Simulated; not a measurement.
Base system: PbTiO3 in the cubic perovskite structure (space group Pm-3m, No. 221).

```yaml
crystal:
  lattice:
    - [3.93551, 0.00000, 0.00000]
    - [0.00000, 3.93551, 0.00000]
    - [0.00000, 0.00000, 3.93551]
  atoms:
    - { symbol: Pb, position: [0.00000, 0.00000, 0.00000] }
    - { symbol: Ti, position: [0.50000, 0.50000, 0.50000] }
    - { symbol: O, position: [0.00000, 0.50000, 0.50000] }
    - { symbol: O, position: [0.50000, 0.50000, 0.00000] }
    - { symbol: O, position: [0.50000, 0.00000, 0.50000] }
```

Level of theory: r2SCAN, PAW, cutoff 500 eV, no spin-orbit coupling, earlier PAW set.

For the base:

The lattice parameter a comes out as 3.936 Å. The band gap is 1.93 eV.

It is then changed as follows: a hydrostatic pressure of 45 GPa.

**Question.** What happens to the lattice parameter a and band gap?

**Answer.** The lattice parameter a decreases by 0.209 Å to 3.727 Å; the band gap shrinks by 0.344 eV (1.93 eV → 1.58 eV).

With Pb present, leaving out spin-orbit coupling can change the band edges. Load acts through the strain it causes; cell and atoms are relaxed under it. No phonon test of stability was made. No other phases were tried under pressure. All final runs are without spin polarisation. Many cubic perovskites are stable only at high temperature; tilts and polar distortions were not tested. This is not the structure that PbTiO3 has at room temperature and ambient pressure.
